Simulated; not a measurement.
A geometry from early in the relaxation of the (11-20) surface of crystalline InGaZnO4 (ordered Ga and Zn layers) in its 1x1 cell (cut with top plane Ga + In + 4 O + Zn, bottom plane Ga + In + 4 O + Zn), outermost plane spacing 1.68 Å in the ideal cut.

Host crystal: crystalline InGaZnO4 (ordered Ga and Zn layers), with a band gap (PBE, scalar-relativistic without spin-orbit coupling).

```xyz
56
Lattice="5.8128 0.0000 0.0000 1.9376 8.7037 0.0000 0.0000 0.0000 28.0000" Properties=species:S:1:pos:R:3 pbc="T T T"
Ga     4.6827     3.1333     8.2411
In     2.9073     0.1651     8.2727
O      4.7820     1.1777     8.0564
O      4.9420     5.0839     8.0681
O      2.7795     3.2067     8.0864
O      3.0776     7.6765     8.1113
Zn     3.0567     5.6943     8.2335
Ga     1.9227     3.1625     9.7918
In     5.8249     0.0802     9.7102
O      1.9060     1.1848     9.8574
O      1.9415     5.1612     9.8191
O      5.7980     3.1433     9.8309
O      5.8374     7.6874     9.8054
Zn     5.8121     5.6871     9.7830
Ga     4.8266     3.1314    11.4923
In     2.9073     0.0786    11.4863
O      4.8553     1.1443    11.4482
O      4.8462     5.1334    11.4780
O      2.8898     3.1655    11.4796
O      2.8944     7.7242    11.4523
Zn     2.9129     5.7247    11.4914
Ga     1.9300     3.1425    13.1590
In     5.8115     0.0803    13.1515
O      1.9366     1.1609    13.1641
O      1.9359     5.1413    13.1616
O      5.8050     3.1558    13.1639
O      5.8106     7.7077    13.1625
Zn     5.8102     5.7104    13.1583
Ga     4.8364     3.1425    14.8410
In     2.9051     0.0803    14.8485
O      4.8430     1.1609    14.8359
O      4.8423     5.1413    14.8384
O      2.8986     3.1558    14.8361
O      2.9042     7.7077    14.8375
Zn     2.9038     5.7104    14.8417
Ga     1.9202     3.1314    16.5077
In     5.8137     0.0786    16.5137
O      1.9489     1.1443    16.5519
O      1.9398     5.1334    16.5220
O      5.7962     3.1655    16.5204
O      5.8008     7.7242    16.5477
Zn     5.8193     5.7247    16.5086
Ga     4.8291     3.1625    18.2082
In     2.9185     0.0802    18.2899
O      4.8124     1.1848    18.1426
O      4.8479     5.1612    18.1809
O      2.8916     3.1433    18.1691
O      2.9310     7.6874    18.1946
Zn     2.9057     5.6871    18.2170
Ga     1.7763     3.1333    19.7589
In     5.8137     0.1651    19.7273
O      1.8756     1.1777    19.9436
O      2.0356     5.0839    19.9319
O      5.6859     3.2067    19.9136
O      5.9840     7.6765    19.8887
Zn     5.9631     5.6943    19.7665
```

Slab: 56 atoms, Ga8In8O32Zn8, 11.7 Å thick at the start; k 5x3x1, smearing 0.025 eV, dipole-corrected; one frame; held to the start's symmetry, so lower structures may exist; no spin, no spin-orbit, no U.

**Question.** Which of the free atoms feel forces over three tenths of the largest in PBE, and what are they?

**Answer.** 

```
atom  Fx (eV/Å)     Fy     Fz
----  ---------  -----  -----
O4        -0.43  -1.00  -0.13
O53       -0.43  -1.00   0.13
Ga1       -0.77   0.42   0.33
Ga50      -0.77   0.42  -0.33
Zn7        0.54   0.00   0.46
Zn56       0.54   0.00  -0.46
O5         0.47   0.04   0.44
Ga8        0.05   0.23  -0.61
Ga43       0.05   0.23   0.61
O54        0.47   0.04  -0.44
O6         0.40   0.26   0.10
O55        0.40   0.26  -0.10
O3        -0.34   0.33  -0.10
O52       -0.34   0.33   0.10
In16       0.04  -0.09   0.42
In37       0.04  -0.09  -0.42
O11        0.01   0.26  -0.18
O46        0.01   0.26   0.18
```
